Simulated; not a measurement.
Consider AlN in the zinc blende structure (space group F-43m, No. 216; a = 4.403 Å). Axes: x, y, z lie along the cube axes.

Calculations: PBE, PAW, 420 eV (no SOC).

For the base:

The valence-band top at Γ is 0.00, 0.00, 0.00 eV, the valley order is X along ⟨100⟩ 3.31 eV; Γ 3.98 eV and the pressure comes out as 0.00 GPa. The volume per atom is 10.67 Å³.

It is then changed as follows: compressive biaxial strain of 2.08 % in the plane normal to [111], as in epitaxy on a mismatched substrate; the out-of-plane cell vector and the atoms relax.

Problem. How does this affect the valence-band top at Γ?

Solution. The valence-band top at Γ (three highest levels, from the VBM) becomes 0.00, 0.00, -0.26 eV (base: 0.00, 0.00, 0.00 eV).

Problem. Estimate the effect on the valley order.

Solution. The valley order (the lowest conduction-band minima on the path, energy above the VBM, named in the base's zone) becomes X along [100] 3.23 eV; Γ 4.17 eV (base: X along ⟨100⟩ 3.31 eV; Γ 3.98 eV).

Problem. How does this affect the pressure?

Solution. The pressure (mean of the normal stresses, compression positive) goes from zero to 7.18 GPa.

Problem. What does the calculation give for the volume per atom after the change?

Solution. The volume per atom decreases by 0.36 Å³, from 10.67 Å³ to 10.31 Å³.

The levels and masses belong to the bands next to the band gap. Whether these cells are dynamically stable was not tested. This is not the structure that AlN has at room temperature and ambient pressure.
